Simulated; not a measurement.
Start of a relaxation of PtTe2 on PtTe2 on PtTe2 on PtTe2 on PtTe2 (PtTe2 octahedral (1T); facing Te atop Te, which symmetry holds and which is mostly a maximum against sliding):

```
CELL_PARAMETERS angstrom
      3.97348     0.00000     0.00000
     -1.98674     3.44113     0.00000
      0.00000     0.00000    44.30000
ATOMIC_POSITIONS crystal
  Te 0.66667 0.33333 0.20316
  Pt 0.00000 0.00000 0.23454
  Te 0.33333 0.66667 0.26591
  Te 0.33333 0.66667 0.33589
  Pt 0.66667 0.33333 0.36727
  Te 0.00000 0.00000 0.39865
  Te 0.00000 0.00000 0.46862
  Pt 0.33333 0.66667 0.50000
  Te 0.66667 0.33333 0.53138
  Te 0.66667 0.33333 0.60135
  Pt 0.00000 0.00000 0.63273
  Te 0.33333 0.66667 0.66411
  Te 0.33333 0.66667 0.73409
  Pt 0.66667 0.33333 0.76546
  Te 0.00000 0.00000 0.79684
```

All values below come from PBE+D3(BJ) (plane waves to 420 eV, PAW). Scalar-relativistic, without spin–orbit coupling. Its k-point mesh 12×12×1, Fermi–Dirac width 0.05 eV. A dipole correction is on.

Held fixed: the whole cell; free forces relaxed under 0.012 eV/Å.

**Question.** What does it relax into, and how much energy is released?

**Answer.** The energy falls by 0.384 eV, and the end has space group P-3m1, which the start had and the run cannot lower; the largest move of an atom within the cell is 1.049 Å (Te1).

```
CELL_PARAMETERS angstrom
      3.97348     0.00000     0.00000
     -1.98674     3.44113     0.00000
      0.00000     0.00000    44.30000
ATOMIC_POSITIONS crystal
  Te 0.66667 0.33333 0.17948
  Pt 0.00000 0.00000 0.21135
  Te 0.33333 0.66667 0.24299
  Te 0.33333 0.66667 0.32526
  Pt 0.66667 0.33333 0.35702
  Te 0.00000 0.00000 0.38865
  Te 0.00000 0.00000 0.46831
  Pt 0.33333 0.66667 0.50000
  Te 0.66667 0.33333 0.53169
  Te 0.66667 0.33333 0.61135
  Pt 0.00000 0.00000 0.64298
  Te 0.33333 0.66667 0.67474
  Te 0.33333 0.66667 0.75701
  Pt 0.66667 0.33333 0.78865
  Te 0.00000 0.00000 0.82052
```
